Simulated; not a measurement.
A structure of hcp Mg (1 0 0) on 3C silicon carbide (1 1 1) (film strained to the substrate, started from cuts of the bulks and a machine-learned relaxation; slabs C12Si12 and Mg8, which can lie off the formulas) off equilibrium:

```
CELL_PARAMETERS angstrom
      5.36438     0.00000    -0.01682
      0.00000     3.09713     0.02048
      1.03211    -0.97956    25.87964
ATOMIC_POSITIONS crystal
  C  0.52818 0.46177 0.06334
  C  0.02765 0.96079 0.06134
  C  0.17364 0.48802 0.15969
  C  0.67562 0.98822 0.16022
  C  0.82398 0.51607 0.25790
  C  0.32350 0.01624 0.25769
  C  0.47516 0.53806 0.35547
  C  0.97537 0.03800 0.35554
  C  0.12673 0.55423 0.45345
  C  0.62657 0.05445 0.45336
  C  0.77729 0.57047 0.55375
  C  0.27794 0.07076 0.55413
  Si 0.36925 0.95543 0.03988
  Si 0.86377 0.45478 0.03862
  Si 0.01185 0.98186 0.13647
  Si 0.51237 0.48204 0.13776
  Si 0.66155 0.00963 0.23379
  Si 0.16108 0.50987 0.23340
  Si 0.31272 0.03210 0.33100
  Si 0.81289 0.53202 0.33115
  Si 0.96446 0.04821 0.42873
  Si 0.46420 0.54852 0.42862
  Si 0.61526 0.06437 0.52584
  Si 0.11638 0.56379 0.52610
  Mg 0.93295 0.07272 0.61148
  Mg 0.43788 0.57889 0.61328
  Mg 0.10419 0.47420 0.71242
  Mg 0.60073 0.97439 0.72756
  Mg 0.05662 0.98044 0.81462
  Mg 0.54883 0.48339 0.83685
  Mg 0.99371 0.50031 0.91979
  Mg 0.48496 0.00326 0.94347
```

Calculation: PBE (plane waves to 420 eV, PAW). Scalar-relativistic, without spin–orbit coupling; the runs are not spin-polarised. Its k-point mesh 6×10×1, Fermi–Dirac width 0.05 eV.

Problem. What forces act on the atoms (eV/Å, in the order given), and what is the pressure?

Solution. 
```tsv
atom	Fx	Fy	Fz
C1	0.155	0.025	0.863
C2	0.021	0.013	0.681
C3	0.068	0.006	0.629
C4	-0.029	-0.007	0.711
C5	0.020	-0.043	0.200
C6	0.039	-0.042	0.146
C7	0.018	-0.057	0.073
C8	0.018	-0.062	0.102
C9	0.005	-0.037	-0.116
C10	0.029	-0.030	-0.173
C11	-0.056	-0.001	-0.675
C12	0.058	-0.031	-0.768
Si13	-0.492	-0.086	-0.165
Si14	0.062	0.011	-0.688
Si15	-0.033	0.004	-0.944
Si16	0.079	0.024	-1.108
Si17	0.053	-0.007	-0.212
Si18	-0.026	-0.022	-0.139
Si19	-0.029	0.000	-0.060
Si20	-0.004	0.005	-0.091
Si21	-0.031	0.052	-0.009
Si22	-0.022	0.041	0.017
Si23	-0.099	0.009	0.393
Si24	0.067	0.033	0.352
Mg25	0.142	-0.021	0.746
Mg26	-0.152	0.000	0.637
Mg27	-0.027	0.040	-0.153
Mg28	0.011	0.043	-0.159
Mg29	-0.037	0.009	0.038
Mg30	-0.001	0.030	0.057
Mg31	-0.128	-0.032	0.356
Mg32	0.319	0.131	-0.538
```

Pressure: 0.16 GPa.
